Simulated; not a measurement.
# Response to strain in Ta

The parent structure is Ta in the bcc (W type) structure (space group Im-3m, No. 229; a = 3.3061 Å; relaxed with 0.1 eV smearing). Axes: x, y, z lie along the cube axes.

Strains are applied to the cell and any free atomic positions relax.

Level of theory: Kohn–Sham DFT with the r2SCAN functional, run with PAW and 500 eV plane waves, no spin-orbit coupling.

Candidates:
(a) uniaxial strain ε_zz = −2.50 %
(b) uniaxial strain ε_zz = −1.50 %
(c) uniaxial strain ε_zz = −2.00 %
(d) uniaxial strain ε_zz = −0.50 %

Notes on the quantities. energy relative to the base: free energy F.

Q: Order them by energy relative to the base, highest first.

A: (a) uniaxial strain ε_zz = −2.50 % (+10 meV/atom), (c) uniaxial strain ε_zz = −2.00 % (+6.4 meV/atom), (b) uniaxial strain ε_zz = −1.50 % (+3.6 meV/atom), (d) uniaxial strain ε_zz = −0.50 % (+0.4 meV/atom)

No phonon test of stability was made. The final runs are not spin-polarised.
